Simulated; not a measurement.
Starting structure for the (101) surface of tetragonal CuAl2 in its 1x1 cell (cut with top plane Al, bottom plane Al), outermost plane spacing 0.35 Å in the ideal cut.

```yaml
crystal:
  lattice:
    - [4.92730, 0.00000, 0.00000]
    - [1.20947, 4.77656, 0.00000]
    - [0.00000, 0.00000, 26.50000]
  atoms:
    - { symbol: Al, position: [0.24521, 0.56254, 0.30765] }
    - { symbol: Cu, position: [0.09854, 0.09854, 0.32074] }
    - { symbol: Al, position: [0.63455, 0.95187, 0.33384] }
    - { symbol: Al, position: [0.75963, 0.44230, 0.37935] }
    - { symbol: Cu, position: [0.29563, 0.29563, 0.39245] }
    - { symbol: Al, position: [0.14896, 0.83163, 0.40554] }
    - { symbol: Al, position: [0.63939, 0.95671, 0.45105] }
    - { symbol: Cu, position: [0.49272, 0.49272, 0.46415] }
    - { symbol: Al, position: [0.02872, 0.34604, 0.47725] }
    - { symbol: Al, position: [0.15380, 0.83647, 0.52275] }
    - { symbol: Cu, position: [0.68980, 0.68980, 0.53585] }
    - { symbol: Al, position: [0.54313, 0.22580, 0.54895] }
    - { symbol: Al, position: [0.03356, 0.35089, 0.59446] }
    - { symbol: Cu, position: [0.88689, 0.88689, 0.60755] }
    - { symbol: Al, position: [0.42289, 0.74022, 0.62065] }
    - { symbol: Al, position: [0.54797, 0.23064, 0.66616] }
    - { symbol: Cu, position: [0.08397, 0.08397, 0.67926] }
    - { symbol: Al, position: [0.93730, 0.61998, 0.69235] }
```

All values below come from PBE (plane waves to 420 eV, PAW).

Slab: 18 atoms, Al12Cu6, 10.2 Å thick at the start (thin: gaps and levels are the slab's own); k 8x8x1, smearing 0.1 eV, dipole-corrected; all atoms relaxed; held to the start's symmetry, so lower structures may exist; no spin, no spin-orbit, no U.

Task: Which atoms move most when this structure relaxes, how far, and what energy is gained?

Result: the energy falls by 0.16 eV. Moves over a fifth of the largest (Å, atoms counted from 1):

```tsv
atom	Δx	Δy	Δz
Al1	-0.53	0.04	0.11
Al18	0.53	-0.04	-0.11
Cu2	-0.09	-0.09	0.01
Cu17	0.09	0.09	-0.01
```

Path of the relaxation:

```
step  E − E_final (eV)  largest force component (eV/Å)
----  ----------------  ------------------------------
1                0.157                           0.301
2                0.094                           0.181
3                0.044                           0.098
4                0.012                           0.078
5                0.009                           0.108
6                0.000                           0.023
7                0.000                           0.007
```
